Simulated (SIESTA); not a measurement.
A short convergence ladder for TiN (Fm-3m, 2 atoms in the cell)

```
TiN
1.0
    0.00000     2.13060     2.13060
    2.13060     0.00000     2.13060
    2.13060     2.13060     0.00000
Ti N
1 1
Direct
  0.00000   0.00000   0.00000
  0.50000   0.50000   0.50000
```

Base method: GGA PBEsol, numerical atomic orbitals DZP, PseudoDojo PBEsol standard norm-conserving potentials (rewritten from UPF to PSML) (SIESTA 5.4.2).

Base settings: XC.functional = GGA; XC.authors = PBEsol; potentials = PseudoDojo PBEsol standard; PAO.BasisSize = DZP; PAO.EnergyShift = 0.01 Ry; MeshCutoff = 350 Ry; kgrid.MonkhorstPack = 6 6 6; OccupationFunction = FD; ElectronicTemperature = 0.1 eV; MaxSCFIterations = 150.

Core times come from one kind of shared machine, to one figure; runs under 30 s give none.

**The force threshold of a relaxation**

On TiN (I4mm, 2 atoms in the cell): one atom moved by 0.15 angstrom.

In this ladder: MD.TypeOfRun = Broyden; MD.Steps = 40.

The mesh stays at the base's, so the ladder's end is converged at best in this setting alone.

Only quantities that move along the ladder and can be compared are tabulated.

| MD.MaxForceTol | free energy less the last step's (meV/atom) | largest force left (eV/Å) | relaxation steps | core time / last (rough) |
|---|---|---|---|---|
| 0.2 eV/Ang | 0.18 | 0.0918 | 3 | 0.3 |
| 0.1 eV/Ang | 0.18 | 0.0918 | 3 | 0.3 |
| 0.05 eV/Ang | 0.02 | 0.0337 | 4 | 0.3 |
| 0.03 eV/Ang | 0.00 | 0.0058 | 5 | 0.3 |
| 0.02 eV/Ang | 0.00 | 0.0058 | 5 | 0.3 |
| 0.01 eV/Ang | 0.00 | 0.0058 | 5 | 0.3 |
| 0.005 eV/Ang | 0.00 | 0.0028 | 6 | 0.4 |
| 0.002 eV/Ang | 0.00 | 0.0018 | 7 | 0.4 |
| 0.001 eV/Ang | 0.00 | 0.0004 | 22 | 1 |

Coarsest MD.MaxForceTol that holds the largest force left within 0.005 eV/Å of the last step, with all finer ones: 0.005 eV/Ang, at about 0.4 of the last step's time; the step before is off by 0.0054 eV/Å.

Coarsest MD.MaxForceTol that holds the free energy within 0.05 meV/atom of the last step, with all finer ones: 0.05 eV/Ang, at about 0.3 of the last step's time; the step before is off by 0.18 meV/atom.

On the base run: the starting cell has typed, rounded lattice constants, without a prior relaxation at this level. Its lattice was rescaled by up to half a per cent. Spin polarisation is off, which suits rock-salt TiN, a non-magnetic metal. Values carry the incompleteness of an atom-centred basis. In the base run, with a pressure of about -13 GPa the cell is away from its equilibrium volume at this level. Without a gap this mesh is coarse (it stands for a supercell whose shortest vector is 18 Å).
